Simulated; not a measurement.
Relaxed slabs of C4Al2Ti6 in one surface cell, with vacuum along the third vector.

Computed with PBE (plane waves to 420 eV, PAW).

Set-up: 12 atoms; mesh 12x12x1; 0.1 eV smearing; dipole correction on; the lowest 4 atoms held as cut, the rest relaxed (so the bottom faces, B's bare carbon one among them, are unrelaxed, and forces near 3 eV/Å stay on B's held atoms); start symmetry kept, larger cells not searched; no spin, no spin-orbit, no U.

Slab A:

```xyz
12
Lattice="3.0716 0.0000 0.0000 -1.5358 2.6601 0.0000 0.0000 0.0000 34.5000" Properties=species:S:1:pos:R:3 pbc="T T T"
Ti     1.5358     0.8867    10.2833
Ti     0.0000     1.7734    15.0285
Ti     0.0000     1.7734    19.6332
Ti     1.5358     0.8867    24.3443
Ti     0.0000     0.0000    12.6560
Ti     0.0000     0.0000    21.9909
Al     0.0000     0.0000    17.3294
Al     0.0000     0.0000     8.0000
C      0.0000     1.7734    11.3624
C      1.5358     0.8867    13.9524
C      1.5358     0.8867    20.7101
C      0.0000     1.7734    23.3233
```

Slab B:

```xyz
12
Lattice="3.0716 0.0000 0.0000 -1.5358 2.6601 0.0000 0.0000 0.0000 34.5000" Properties=species:S:1:pos:R:3 pbc="T T T"
Ti     1.5358     0.8867    13.6457
Ti     0.0000     1.7734    18.3880
Ti     0.0000     1.7734    22.9768
Ti     1.5358     0.8867     9.0791
Ti     0.0000     0.0000    16.0174
Ti     0.0000     0.0000    25.2576
Al     0.0000     0.0000    20.6954
Al     0.0000     0.0000    11.3624
C      0.0000     1.7734    14.7276
C      1.5358     0.8867    17.3123
C      1.5358     0.8867    24.1495
C      0.0000     1.7734     8.0000
```

Task: Put the candidates in order of energy, lowest first, for PBE.

Result: A (0.00 eV a cell, work function of the top face 4.49 eV), B (3.47 eV a cell, work function of the top face 4.52 eV, of the bottom one 6.97 eV)
